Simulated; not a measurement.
Method: PBE-D3(BJ) (plane waves to 420 eV, PAW). Barriers come from a climbing-image nudged elastic band between relaxed ends, or a saddle search from its top (force threshold 0.05 eV/Å), without zero-point or thermal terms. Cells are small and meshes coarse, so shifts of a tenth of an eV or more with better settings are possible. Spin is allowed only where an open shell was expected (on metallic slabs mostly not); no spin-orbit coupling or Hubbard U; saddle order mostly unchecked; each end was relaxed from one prepared geometry.

Reference case. Model: Si(100) 2x1 dimer surface, one row of 4 dimers, 5 layers, bottom layer H-capped and fixed, every top atom capped by H; cell 7.7 x 15.3 Å; two neighbouring H replaced by OH; the lower dihydride is canted and the layers over it are shifted sideways by a few tenths of an Å, alike in all states. Consider this step: the surface fragment of HfCl4 exchanges a second ligand with a neighbouring O-H group, starting from the surface left by an earlier step (HfCl4 exchanges a ligand with a surface O-H group and HCl forms), after HCl has left. Result: barrier 0.76 eV, reaction energy +0.31 eV.

Q: Now the reagent changes on the same surface: the surface fragment of TMA exchanges a second ligand with a neighbouring O-H group, starting from the surface left by an earlier step (TMA exchanges a ligand with a surface O-H group and alkane forms), after CH4 has left. How do the barrier and the reaction energy move against the reference?

A: The barrier drops by 0.28 eV and the reaction energy shrinks by 1.15 eV: barrier 0.48 eV, reaction energy -0.84 eV.

Q: Now the reagent changes on the same surface: the surface fragment of SiH2Cl2 exchanges a second ligand with a neighbouring O-H group, starting from the surface left by an earlier step (SiH2Cl2 exchanges a ligand with a surface O-H group and HCl forms), after HCl has left. How do the barrier and the reaction energy move against the reference?

A: The barrier goes up by 0.53 eV and the reaction energy falls by 0.10 eV: barrier 1.28 eV, reaction energy +0.21 eV.

Here TMA is trimethylaluminium monomer, Al(CH3)3.
